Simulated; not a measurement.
Subject: the energy of one form of Ge over another. The value is E(A) − E(B), in meV per atom.

A: Ge (Fd-3m), a hypothetical open framework of linked Ge4 tetrahedra, as in T-carbon, 8 atoms in the cell, k-point mesh 6×6×6 on the run's own vectors.
```
Ge
1.0
    0.00000     6.45467     6.45467
    6.45467     0.00000     6.45467
    6.45467     6.45467     0.00000
Ge
8
Cartesian
 10.60596  10.60596   8.75805
  8.75805   8.75805   8.75805
 10.60596   8.75805  10.60596
  8.75805  10.60596  10.60596
  7.37862   7.37862   7.37862
  5.53072   5.53072   7.37862
  5.53072   7.37862   5.53072
  7.37862   5.53072   5.53072
```

B: Ge (diamond, Fd-3m), 2 atoms in the cell, k-point mesh 10×10×10 on the run's own vectors.
```xyz
2
Lattice="0.0000 2.8810 2.8810 2.8810 0.0000 2.8810 2.8810 2.8810 0.0000" Properties=species:S:1:pos:R:3 pbc="T T T"
Ge     2.8810     2.8810     2.8810
Ge     4.3215     4.3215     4.3215
```

Plane-wave PAW calculations with the program, its PAW set soft_1, cutoff 420 eV, 500 eV for r2SCAN. The structures are at rest with PBE; other levels are single points on them. Neutral cells; Fermi-Dirac smearing of at most 0.05 eV in the solids, energies taken to zero width. The lattices are those relaxed with PBE, so at other levels the solids can be strained, which adds to the spread. A dispersion term (D3(BJ), or D4 for r2SCAN) was computed beside these levels and is taken off wherever the name lacks it. Static lattices, no vibrational contributions. Cells are local rest points, mostly with their start's symmetry. No phonons were computed, so the higher form may be unstable once its symmetry is let go.

Give the value at the level r2SCAN.

1136 meV/atom for A less B, so Ge (diamond, Fd-3m) (B) lies lower.

What do the other levels give, and how wide is the spread?


```csv
Level,value (meV/atom),less r2SCAN
PBE,952,-184
```

The levels span 184 meV/atom, from PBE (952) to r2SCAN (1136).
